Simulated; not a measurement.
The starting structures come from a database of crystals and need not be the phases stable at ambient conditions.

Input:

```
InP
1.0
    4.16811     0.00000     0.00000
   -2.08406     3.60969     0.00000
    0.00000     0.00000     6.83999
In P
2 2
Direct
  0.66667   0.33333   0.50020
  0.33333   0.66667   0.00020
  0.66667   0.33333   0.87480
  0.33333   0.66667   0.37480
```

Space group of this cell: P6_3mc, wurtzite. The cell is taken as given.

These are r2SCAN (plane waves, PAW) values and carry that method's errors.

The current runs along the normal of the first two printed vectors; no spin-orbit coupling. Scaled by the factor s: all lengths (ions clamped). Meshes 12×12×6 and 12×12 across the current in all rows.

```tsv
s	mean pressure (GPa)	band gap (eV)
0.98	4.8	?
1.00	0.1	1.11
1.02	-3.5	0.75
```

Problem. Take the slope of the band gap against ln s from the two given rows, extrapolate to s = 0.98, and say what the run there gives.

Solution. Slope = (0.75 − 1.11) / ln 1.02 = -18.2 eV. The line gives 1.11 + (-18.2) × ln 0.98 = 1.48 eV. The run gives 1.47 eV, on the line within the rounding of the table.
